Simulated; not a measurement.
## A computed series for Ca: response to strain

Base system: Ca in the fcc (Cu type) structure (space group Fm-3m, No. 225; a = 5.456 Å; relaxed with 0.1 eV smearing). Axes: x, y, z lie along the cube axes.

Strains are applied to the cell and any free atomic positions relax; under biaxial strain the out-of-plane vector relaxes too.

All numbers come from PBEsol, spin-orbit coupling left out.

```tsv
biaxial strain, plane normal [111], relaxed out of plane (%)	out-of-plane strain (%)
-2.5	0.85
-2.08	0.72
-1.67	0.59
-1.25	0.46
-0.83	0.31
-0.42	?
0	0.00
```

Task: Fit ε⊥ = −νε + γε² (strains in %) to the rows shown and predict the withheld row.

Result: Least squares on the printed values gives ν = 0.39 (the biaxial Poisson response) and γ = -0.020 (largest residual 0.00 %); this predicts 0.16 %, and the run gives 0.19 %, 0.03 higher.

Stability against distortions was not tested.
